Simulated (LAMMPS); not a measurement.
Size series of Si (diamond structure), shape film, heated in steps at 2.5e+12 K/s, fast enough to overshoot.

Computed with classical MD, pair style tersoff/mod, file Si.tersoff.mod (LAMMPS).

```
atoms           melting temperature
-----  ----------------------------
648    about 1800 K (steps of 51 K)
1080   about 1900 K (steps of 51 K)
1656   about 1950 K (steps of 51 K)
```
